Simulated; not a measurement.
# Band offsets of ZnSe against MgS

Offsets in eV, ZnSe less MgS, by the potential line-up in superlattices of n layers of MgS and m of ZnSe; cells without a usable line-up are left out, and not every other cell is listed; lattices are PBE's; HSE06 edges stand on the PBE line-up; where a layer carries a field, the mean of both interfaces. Materials are held in the type named, stable or not.

Methods: PBE (plane waves to 420 eV, PAW); HSE06 (plane waves to 420 eV, PAW). Geometries and values that name no level are of the first. No spin–orbit coupling; PBE gaps are too small against experiment. HSE06 ran on meshes of its own (5×5×4, 5×4×5, 6×6×2); its edges and gaps are taken over the mesh and over extra points off it, mostly where PBE has its edges.

```
type and plane          in-plane lattice  n/m   interfaces  ΔEv PBE  ΔEc PBE  ΔEv HSE06  ΔEc HSE06
----------------------  ----------------  ---  -----------  -------  -------  ---------  ---------
(1) zinc blende (001)               GaAs  6/6   left-anion    +1.20        –      +1.30          –
(2) zinc blende (001)               GaAs  6/6        plain    +1.26        –      +1.36          –
(3) zinc blende (001)            Ge -1 %  6/6        plain    +1.31        –      +1.40          –
(4) zinc blende (001)            Ge -3 %  6/6        plain      [?]        –      +1.50          –
(5) zinc blende (001)            Ge +1 %  6/6        plain    +1.21        –      +1.31          –
(6) zinc blende (001)            Ge +2 %  6/6        plain    +1.17        –      +1.27          –
(7) zinc blende (001)                 Ge  6/6   left-anion    +1.18        –      +1.28          –
(8) zinc blende (001)                 Ge  6/6        plain    +1.25        –      +1.35          –
(9) zinc blende (001)                MgS  6/6   left-anion    +1.28        –      +1.38          –
(10) zinc blende (001)               MgS  6/6  left-cation    +1.38        –      +1.48          –
(11) zinc blende (001)               MgS  6/6        plain    +1.33        –      +1.43          –
(12) zinc blende (110)               MgS  7/7        plain    +1.34        –      +1.43          –
(13) zinc blende (111)                Ge  4/5        plain    +1.22        –      +1.32          –
(14) zinc blende (111)               MgS  4/5        plain    +1.36        –      +1.45          –
```

Some entries are withheld; supply them.


- (4) zinc blende (001), ΔEv PBE: +1.41
